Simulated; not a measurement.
Take NbH$_{2}$ in the CdI2 type structure (space group P-3m1, No. 164; a = 3.005 Å, c = 3.294 Å) as the base.

All numbers come from PBE-D3(BJ) (PAW; 420 eV plane waves; no SOC).

Base values:

```
Item              Result
---------------  -------
Band gap            zero
Volume per atom  8.59 Å³
```

Perturbation: the layers are restacked (two layers a cell, second shifted by (a₁+a₂)/3, start P-3m1; shifts [u, v] are in units of the layer's in-plane vectors (at 120° in hexagonal layers), while a₁, a₂ are such vectors taken at 60°) and relaxed.

Starting cell:

```yaml
crystal:
  lattice:
    - [-1.50270, -2.60276, 0.00000]
    - [-1.50270, 2.60276, 0.00000]
    - [0.00000, 0.00000, -6.58794]
  atoms:
    - { symbol: H, position: [0.66667, 0.33333, 0.00000] }
    - { symbol: Nb, position: [0.00000, 0.00000, 0.86902] }
    - { symbol: H, position: [0.33333, 0.66667, 0.73805] }
    - { symbol: H, position: [0.00000, 0.00000, 0.50000] }
    - { symbol: Nb, position: [0.33333, 0.66667, 0.36902] }
    - { symbol: H, position: [0.66667, 0.33333, 0.23805] }
```

Question: What does the calculation give for the band gap, energy relative to the base, repeat distance of the two-layer cell along the stacking axis, widest gap between layers and volume per atom after the change?

Answer: The band gap stays zero; the energy shrinks by 0.31 eV/atom (to 0.01 eV only: unlike meshes or grids); the two-layer cell repeats every 5.16 Å; the widest gap between layers (H plane to H plane) comes out as 1.71 Å, while across the other gap the two layers have bonded to each other (Nb–H 1.93 Å), so this is more than a change of stacking; the volume per atom drops by 0.95 Å³ (8.59 Å³ → 7.64 Å³).

Relaxations keep the symmetry of their start, so a distortion to a lower symmetry or another phase is not found. The base is a generated model structure; NbH2 need not exist in this form.
